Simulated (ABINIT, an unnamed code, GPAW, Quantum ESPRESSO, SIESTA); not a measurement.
## One structure in several programs: CoSn (P6/mmm, 6 atoms in the cell)

Self-consistent single point.

```
CELL_PARAMETERS angstrom
      5.24761     0.00000     0.00000
     -2.62381     4.54457     0.00000
      0.00000     0.00000     4.18885
ATOMIC_POSITIONS crystal
  Co 0.00000 0.50000 0.00000
  Co 0.50000 0.00000 0.00000
  Co 0.50000 0.50000 0.00000
  Sn 0.66667 0.33333 0.50000
  Sn 0.33333 0.66667 0.50000
  Sn 0.00000 0.00000 0.00000
```

All programs got the same cell, k-point mesh and kind of occupations (in the unnamed code's words: kpoints.mp_grid.grid = 6 6 7; scf.occupations.method = fermi_dirac; scf.occupations.width = 0.1 eV); potentials, basis and cutoffs are each program's usual ones.

| code | model | pressure (GPa) | k-points | cutoff |
|---|---|---|---|---|
| unnamed code | PBE, PAW files | 3.92 | 28 | 420 eV |
| GPAW | PBE, GPAW PAW datasets PBE (gpaw-data 1.0.1) | 3.69 | 28 | 850 eV |
| ABINIT | PBE, PAW (JTH v2.0 PBE PAW) | 3.66 | 28 | 816 eV |
| Quantum ESPRESSO | PBE, PSlibrary PAW (PBE) pseudopotentials | 3.07 | 28 | 55 Ry |
| SIESTA | GGA PBE, numerical atomic orbitals TZP, PseudoDojo PBE standard norm-conserving potentials (rewritten from UPF to PSML) | 4.19 | 132 | grid 400 Ry |

The spread over the programs that give each value: pressure within 1.12 GPa.

The starting cell comes from a database of computed structures (which also holds hypothetical and non-ambient phases and stackings), without a prior relaxation at this level. Its lattice was rescaled by a random factor within 2.5 % of one. On the unnamed code's run: Spin polarisation is off. In the base run, with a pressure of about 4 GPa the cell is away from its equilibrium volume at this level.

Problem. Why do the programs differ, and what cannot be compared?

Solution. Differences of this kind can come from the potentials, where these differ, and from what each basis and cutoff leave unconverged. The valence holds different numbers of electrons (unnamed code 93, GPAW 69, ABINIT 93, Quantum ESPRESSO 69, SIESTA 93). The zero of total energies and Fermi levels follows the potentials and each program's conventions, so they are not compared here. SIESTA uses small atom-centred bases, whose incompleteness enters pressures, forces and empty levels differently from a plane-wave cutoff. The unnamed code's pressure is given at a fixed set of plane waves, as the other plane-wave codes print theirs; with its correction for the finite basis it is 3.98 GPa. The programs reduce the same mesh by symmetry to different extents, which changes the work and not the result.

Left out of this page: Elk and FLEUR (not drawn, or without a comparable value).

Keys are those of the unnamed code.
